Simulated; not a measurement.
Base system: YN in the rock salt structure (space group Fm-3m, No. 225; a = 4.8563 Å). Axes: x, y, z lie along the cube axes.

Perturbation: uniaxial strain ε_yy = +1.38 %, all other strain components held at zero, atoms relaxed at fixed cell.

Levels (PAW, earlier PAW set): PBEsol (420 eV, no spin-orbit coupling); PBEsol+SOC (420 eV, noncollinear with spin-orbit coupling).

The geometry is relaxed with PBEsol.

- PBEsol band gap: 0.07 eV
- PBEsol pressure: -2.2 GPa

With PBEsol+SOC at the same geometry, the band gap goes from 0.07 eV to 0.05 eV; the pressure stays -2.2 GPa.

Single points use the geometry relaxed with PBEsol. Differences between runs with and without spin-orbit coupling are approximate. Stability against distortions was not tested. Both gaps are close to the width of the smearing (0.05 eV). The small gap of YN can change with the level of theory.
